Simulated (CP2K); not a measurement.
Band structure of ZnCu2GeS4 (I-4, 8 atoms in the cell).

```
ZnCu2GeS4
1.0
    6.58717     0.00000     0.00000
    2.20488     6.20720     0.00000
   -4.39603    -3.10360     3.79914
Cu Zn Ge S
2 1 1 4
Direct
  0.00000   0.00000   0.00000
  0.75000   0.25000   0.50000
  0.25000   0.75000   0.50000
  0.50000   0.50000   0.00000
  0.62900   0.62800   0.51300
  0.11500   0.11600   0.48700
  0.37200   0.88500   0.00100
  0.88400   0.37100   0.99900
```

Level of theory: PBE, GPW, DZVP-MOLOPT-SR-GTH basis, GTH-PBE potentials (GTH_POTENTIALS) in CP2K.

Settings: CUTOFF = 600 Ry; REL_CUTOFF = 60 Ry; SMEAR/METHOD = GAUSSIAN; SIGMA = 0.1 eV; KPOINTS/SCHEME = MONKHORST-PACK 4 4 4; GAMMA_CENTERED = T; XC_FUNCTIONAL = PBE; Cu/BASIS_SET = DZVP-MOLOPT-SR-GTH-q11; Cu/POTENTIAL = GTH-PBE-q11; Zn/BASIS_SET = DZVP-MOLOPT-SR-GTH-q12; Zn/POTENTIAL = GTH-PBE-q12; Ge/BASIS_SET = DZVP-MOLOPT-SR-GTH-q4; Ge/POTENTIAL = GTH-PBE-q4; S/BASIS_SET = DZVP-MOLOPT-SR-GTH-q6.

The starting cell was generated: these elements placed on a structure prototype, without a prior relaxation; it need not be a known phase or ordering of this composition. Its lattice was rescaled by a random factor within 2.5 % of one. Spin polarisation is off. Values carry the incompleteness of an atom-centred basis. The run gives no clean gap (levels at the Fermi energy touch, overlap or are partly filled at this smearing), which alone does not show that the compound is a metal.

Levels in eV from the Fermi level, bands 28 to 33:
```json
[
 {"point": "Γ", "28": "-1.57", "29": "-0.11", "30": "-0.11", "31": "-0.04", "32": "0.02", "33": "1.90"},
 {"point": "X", "28": "-0.89", "29": "-0.74", "30": "-0.53", "31": "-0.42", "32": "0.13", "33": "2.49"},
 {"point": "Y", "28": "-0.91", "29": "-0.80", "30": "-0.70", "31": "-0.62", "32": "0.37", "33": "2.62"},
 {"point": "S", "28": "-1.42", "29": "-1.19", "30": "-0.75", "31": "-0.60", "32": "0.96", "33": "2.37"},
 {"point": "Z", "28": "-1.22", "29": "-1.17", "30": "-0.92", "31": "-0.92", "32": "0.82", "33": "1.98"},
 {"point": "S1", "28": "-1.42", "29": "-1.19", "30": "-0.75", "31": "-0.60", "32": "0.96", "33": "2.37"},
 {"point": "N", "28": "-1.27", "29": "-1.19", "30": "-1.12", "31": "-0.58", "32": "1.09", "33": "2.86"},
 {"point": "P", "28": "-0.82", "29": "-0.82", "30": "-0.65", "31": "-0.60", "32": "0.43", "33": "2.84"},
 {"point": "Y1", "28": "-0.91", "29": "-0.80", "30": "-0.70", "31": "-0.62", "32": "0.37", "33": "2.62"}
]
```

No band crosses the Fermi level by more than 0.03 eV along this path.

Higher empty bands are left out: an atom-centred basis made for the valence describes them poorly.
